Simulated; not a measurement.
## Effect of pressure 5 GPa on SnO

Start from SnO (space group P4/nmm, No. 129; a = 3.7701 Å, c = 4.5598 Å; layered, stacked along the Cartesian z axis).

It is then changed as follows: a hydrostatic pressure of 5 GPa.

Level of theory: PBEsol-D3(BJ), PAW, cutoff 420 eV, no spin-orbit coupling. Γ-centred 12×12×10 mesh, Fermi–Dirac width 0.05 eV.

```csv
quantity,base,changed,shift
density,6.90 g/cm³,7.48 g/cm³,+0.58 g/cm³
lattice parameter a,3.770 Å,3.708 Å,-0.062 Å
c/a ratio,1.209,1.173,-0.0366
shortest interatomic distance,2.211 Å,2.188 Å,-0.023 Å
enthalpy H = E + PV relative to the base's energy,–,+0.48 eV/atom,–
band gap,zero,zero,–
```

Cost of the whole job for the changed cell (relaxation, final SCF and bands): very roughly 110 core-seconds.

Load acts through the strain it causes; cell and atoms are relaxed under it. Whether these cells are dynamically stable was not tested. No other phases were tried under pressure. All final runs are without spin polarisation. Real SnO at ambient pressure is a semiconductor with a small indirect gap; the zero gap of the base is a miss of this level of theory, so the table can't show how pressure changes the real gap.
